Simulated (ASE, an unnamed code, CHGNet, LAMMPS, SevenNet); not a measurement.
# L1₂ (Cu3Au-type) Cu3Au, enthalpy of formation

Reference value: -0.074 eV/atom (measured, 320 K, no zero-point or thermal correction; as tabulated in Nepal et al. (2019), arXiv:1905.09348).

```tsv
level (code)	value (eV/atom)	difference (eV/atom)
EAM u3 (LAMMPS)	-0.051	+0.023
EMT (ASE)	-0.010	+0.064
CHGNet 0.3.0	-0.037	+0.037
SevenNet-0	-0.019	+0.055
LDA (unnamed code)	-0.041	+0.033
PBE (unnamed code)	-0.041	+0.033
PBEsol (unnamed code)	-0.043	+0.031
PBE-D3(BJ) (unnamed code)	-0.031	+0.043
PBE-D4 (unnamed code)	-0.019	+0.055
rVV10 (unnamed code)	-0.022	+0.052
HSE06 (unnamed code)	-0.080	-0.006
PBE0 (unnamed code)	-0.068	+0.006
```

Leaving aside EAM u3 (such potentials are often fitted to it), EMT (such potentials are often fitted to it): Once the reference is moved by up to 0.030 eV/atom (a margin picked here for doubts on the reference and the settings, and for temperature and zero-point motion) and values within 0.010 eV/atom count as equal, the nearest can be PBE0 (+0.006 eV/atom), HSE06 (-0.006 eV/atom), PBEsol (+0.031 eV/atom), LDA (+0.033 eV/atom), PBE (+0.033 eV/atom) or CHGNet 0.3.0 (+0.037 eV/atom).

The measured value isn't corrected to a static lattice, so vibrations enter the comparison.  Density-functional levels without +SOC have no spin–orbit coupling, which shifts binding energies of heavy elements. HSE06 and PBE0: exact exchange on metals is sensitive to the k mesh and can open a false gap. Cu, Au and Cu3Au are non-magnetic. Each level is taken at its own relaxed cell. The unnamed code's density-functional and Hartree–Fock values are scalar-relativistic unless marked +SOC, with PAW data made under PBE.

Empirical potentials (EAM u3, EMT) are fitted to chosen data: where that held the value shown, agreement is built in, and what lay outside the fit can be far off. Machine-learned potentials (CHGNet 0.3.0, SevenNet-0) are trained on DFT data: a solid inside that data is no test of them.

Differences are worked out from the printed values.

The unnamed code is a quantum-chemistry and plane-wave program.
